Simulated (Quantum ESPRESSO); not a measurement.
Output of a Quantum ESPRESSO run (abridged):

```
     Message from routine setup:
     using ibrav=0 with symmetry is DISCOURAGED, use correct ibrav instead
     G-vector sticks info
     --------------------
     sticks:   dense  smooth     PW     G-vecs:    dense   smooth      PW
     Sum        5583    2787    785               248421    87869   13201

     bravais-lattice index     =            0
     lattice parameter (alat)  =       9.9027  a.u.
     unit-cell volume          =    1838.3383 (a.u.)^3
     number of atoms/cell      =           24
     number of atomic types    =            2
     number of electrons       =       192.00
     number of Kohn-Sham states=          102
     kinetic-energy cutoff     =      50.0000  Ry
     charge density cutoff     =     400.0000  Ry
     scf convergence threshold =      1.0E-10
     mixing beta               =       0.7000
     number of iterations used =            8  plain     mixing
     Exchange-correlation= SLA  PW   PSX  PSC
                           (   1   4  10   8   0   0   0)

     crystal axes: (cart. coord. in units of alat)
               a(1) = (   1.000000   0.000000   0.000000 )
               a(2) = (   0.000000   1.785587   0.000000 )
               a(3) = (   0.000000   0.000000   1.060204 )

     reciprocal axes: (cart. coord. in units 2 pi/alat)
               b(1) = (  1.000000  0.000000  0.000000 )
               b(2) = (  0.000000  0.560040  0.000000 )
               b(3) = (  0.000000  0.000000  0.943214 )

     ./ti_pbesol_v1.4.uspp.F.UPF
     Pseudo is Ultrasoft + core correction, Zval = 12.0
     Using radial grid of  851 points,  6 beta functions with:
     Q(r) pseudized with  6 coefficients,  rinner =    1.000   1.000   1.000
                                                       1.000   1.000

     ./o_pbesol_v1.2.uspp.F.UPF
     Pseudo is Ultrasoft + core correction, Zval =  6.0
     Using radial grid of  737 points,  5 beta functions with:
   [... lines left out ...]
        18        O      tau(  18) = (   0.1833700   1.7668738   0.1577690  )
        19        O      tau(  19) = (   0.6833700   1.7668738   0.3723332  )
        20        O      tau(  20) = (   0.3166300   0.0187129   0.6878713  )
        21        O      tau(  21) = (   0.3166300   0.8740804   0.1577690  )
        22        O      tau(  22) = (   0.6833700   0.9115063   0.9024354  )
        23        O      tau(  23) = (   0.1833700   0.9115063   0.6878713  )
        24        O      tau(  24) = (   0.8166300   0.8740804   0.3723332  )

     number of k points=     4
                       cart. coord. in units 2pi/alat
        k(    1) = (   0.1666667   0.1400100   0.1572024), wk =   0.8888889
        k(    2) = (   0.1666667   0.1400100  -0.4716071), wk =   0.4444444
        k(    3) = (  -0.5000000   0.1400100   0.1572024), wk =   0.4444444
        k(    4) = (  -0.5000000   0.1400100  -0.4716071), wk =   0.2222222

     Dense  grid:   248421 G-vectors     FFT dimensions: (  64, 120,  72)

     Smooth grid:    87869 G-vectors     FFT dimensions: (  48,  80,  48)

     Initial potential from superposition of free atoms

     starting charge     183.9996, renormalised to     192.0000

     negative rho (up, down):  8.389E-03 0.000E+00
     Self-consistent Calculation

     iteration #  1     ecut=    50.00 Ry     beta= 0.70
     Davidson diagonalization with overlap
     ethr =  1.00E-02,  avg # of iterations =  2.0

     negative rho (up, down):  1.342E-02 0.000E+00

     total energy              =   -1469.11338527 Ry
     estimated scf accuracy    <       4.81665063 Ry

     iteration #  2     ecut=    50.00 Ry     beta= 0.70
     Davidson diagonalization with overlap
     ethr =  2.51E-03,  avg # of iterations =  6.0

     negative rho (up, down):  6.302E-03 0.000E+00

     total energy              =   -1456.45629261 Ry
     estimated scf accuracy    <     122.40631863 Ry

     iteration #  3     ecut=    50.00 Ry     beta= 0.70
     Davidson diagonalization with overlap
     ethr =  2.51E-03,  avg # of iterations =  6.0

     negative rho (up, down):  6.535E-03 0.000E+00

     total energy              =   -1472.05379465 Ry
     estimated scf accuracy    <       1.36346117 Ry

   [... 27 blocks of this kind left out ...]

     iteration # 31     ecut=    50.00 Ry     beta= 0.70
     Davidson diagonalization with overlap
     ethr =  2.93E-13,  avg # of iterations =  1.5

     negative rho (up, down):  7.823E-03 0.000E+00

     total energy              =   -1471.92456585 Ry
     estimated scf accuracy    <          1.6E-10 Ry

     iteration # 32     ecut=    50.00 Ry     beta= 0.70
     Davidson diagonalization with overlap
     ethr =  1.00E-13,  avg # of iterations =  4.0

     negative rho (up, down):  7.823E-03 0.000E+00
     End of self-consistent calculation

          k = 0.1667 0.1400 0.1572 ( 10962 PWs)   bands (ev):

   -48.9983 -48.9941 -48.9835 -48.9816 -48.9743 -48.9719 -48.9621 -48.9619
   -25.5003 -25.4847 -25.4682 -25.4660 -25.4411 -25.4207 -25.3851 -25.3769
   -25.3644 -25.3397 -25.3334 -25.3264 -25.3103 -25.3061 -25.2928 -25.2797
   -25.2633 -25.2616 -25.2548 -25.2497 -25.2279 -25.2264 -25.2217 -25.2174
    -9.9016  -9.6039  -9.2068  -9.0392  -9.0028  -8.9034  -8.8493  -8.8150
    -8.7471  -8.7140  -8.6388  -8.6196  -8.6144  -8.5549  -8.5170  -8.4818
     2.7663   2.8931   2.9123   3.0077   3.1394   3.1900   3.2858   3.3989
     3.4765   3.4829   3.6073   3.6597   3.7135   3.8417   3.8975   3.9458
     4.0321   4.0534   4.2229   4.3517   4.5008   4.6529   4.7371   4.8699
     4.9421   4.9835   5.1688   5.2557   5.4001   5.4591   5.6898   5.7081
     5.8317   5.9947   6.0419   6.1446   6.2727   6.3538   6.4485   6.4551
     6.5526   6.6145   6.7051   6.7682   6.8449   7.0433   7.1662   7.1948
     9.7753   9.9609  10.0005  10.0469  10.1447  10.1595

          k = 0.1667 0.1400-0.4716 ( 10974 PWs)   bands (ev):

   -48.9917 -48.9917 -48.9902 -48.9902 -48.9667 -48.9667 -48.9653 -48.9653
   -25.4911 -25.4911 -25.4778 -25.4778 -25.4117 -25.4117 -25.3827 -25.3827
   -25.3553 -25.3553 -25.3438 -25.3438 -25.2990 -25.2990 -25.2976 -25.2976
   -25.2538 -25.2538 -25.2529 -25.2529 -25.2246 -25.2246 -25.2195 -25.2195
    -9.5205  -9.5205  -9.4429  -9.4429  -8.8644  -8.8644  -8.8054  -8.8054
    -8.7519  -8.7519  -8.6499  -8.6499  -8.5667  -8.5667  -8.5225  -8.5225
     2.8804   2.8804   3.0092   3.0092   3.1458   3.1458   3.3251   3.3251
     3.5848   3.5848   3.6882   3.6882   3.8214   3.8214   3.9721   3.9721
     4.1344   4.1344   4.4115   4.4115   4.7053   4.7053   4.9043   4.9043
     5.0537   5.0537   5.3135   5.3135   5.3977   5.3977   5.4819   5.4819
     5.7674   5.7674   5.9883   5.9883   6.1588   6.1588   6.3385   6.3385
     6.4702   6.4702   6.5989   6.5989   6.7253   6.7253   6.8991   6.8991
     9.9964   9.9964  10.0964  10.0964  10.2205  10.2208

   [... 2 blocks of this kind left out ...]

   [... lines left out ...]
     highest occupied, lowest unoccupied level (ev):     7.1948    9.7753
!    total energy              =   -1471.92456585 Ry
   [... lines left out ...]
     atom   13 type  2   force =    -0.00434204   -0.00462046   -0.00212149
     atom   14 type  2   force =     0.00434204    0.00462046    0.00212149
     atom   15 type  2   force =     0.00434204    0.00462046   -0.00212149
     atom   16 type  2   force =    -0.00434204   -0.00462046    0.00212149
     atom   17 type  2   force =     0.01123765    0.00217518    0.01023518
     atom   18 type  2   force =    -0.01123765   -0.00217518   -0.01023518
     atom   19 type  2   force =    -0.01123765   -0.00217518    0.01023518
     atom   20 type  2   force =     0.01123765    0.00217518   -0.01023518
     atom   21 type  2   force =     0.01123765   -0.00217518   -0.01023518
     atom   22 type  2   force =    -0.01123765    0.00217518    0.01023518
     atom   23 type  2   force =    -0.01123765    0.00217518   -0.01023518
     atom   24 type  2   force =     0.01123765   -0.00217518    0.01023518

     Total force =     0.053444     Total SCF correction =     0.000003

     negative rho (up, down):  7.823E-03 0.000E+00
          total   stress  (Ry/bohr**3)                   (kbar)     P=     -133.76
  -0.00093693   0.00000000   0.00000000         -137.83        0.00        0.00
   0.00000000  -0.00091092   0.00000000            0.00     -134.00        0.00
   0.00000000   0.00000000  -0.00087997            0.00        0.00     -129.45

   JOB DONE.
```

Question: Write an input that gives this output.

Answer: Other spellings and defaults could give the same log, and not every line can be read from it. The input that was run (DFT, PBEsol, plane waves, GBRV 1.5 ultrasoft (PBESOL) pseudopotentials):

```fortran
&control
    calculation = 'scf',
    prefix = 'scf',
    outdir = './out',
    pseudo_dir = './',
    tprnfor = .true.,
    tstress = .true.,
/
&system
    ibrav = 0,
    nat = 24,
    ntyp = 2,
    ecutwfc = 50,
    ecutrho = 400,
    occupations = 'fixed',
    nbnd = 102,
/
&electrons
    conv_thr = 1.0d-10,
/
ATOMIC_SPECIES
Ti    47.8670  ti_pbesol_v1.4.uspp.F.UPF
O     15.9990  o_pbesol_v1.2.uspp.F.UPF
ATOMIC_POSITIONS crystal
Ti    0.137910000    0.371030000    0.402580000
Ti    0.862090000    0.628970000    0.597420000
Ti    0.362090000    0.628970000    0.902580000
Ti    0.637910000    0.371030000    0.097420000
Ti    0.637910000    0.128970000    0.597420000
Ti    0.362090000    0.871030000    0.402580000
Ti    0.862090000    0.871030000    0.097420000
Ti    0.137910000    0.128970000    0.902580000
O     0.464710000    0.269710000    0.389990000
O     0.535290000    0.730290000    0.610010000
O     0.035290000    0.730290000    0.889990000
O     0.964710000    0.269710000    0.110010000
O     0.964710000    0.230290000    0.610010000
O     0.035290000    0.769710000    0.389990000
O     0.535290000    0.769710000    0.110010000
O     0.464710000    0.230290000    0.889990000
O     0.816630000    0.010480000    0.851190000
O     0.183370000    0.989520000    0.148810000
O     0.683370000    0.989520000    0.351190000
O     0.316630000    0.010480000    0.648810000
O     0.316630000    0.489520000    0.148810000
O     0.683370000    0.510480000    0.851190000
O     0.183370000    0.510480000    0.648810000
O     0.816630000    0.489520000    0.351190000
K_POINTS automatic
3 2 3  1 1 1
CELL_PARAMETERS bohr
   9.902654332     0.000000000     0.000000000
   0.000000000    17.682048295     0.000000000
   0.000000000     0.000000000    10.498838358
```

The starting cell comes from a database of computed structures (which also holds hypothetical and non-ambient phases and stackings), without a prior relaxation at this level. Its lattice was rescaled by a random factor within 2.5 % of one. With a pressure of about -13 GPa the cell is away from its equilibrium volume at this level. Another mesh or the band path of this cell gives a smaller gap, so this value is not converged in the mesh.
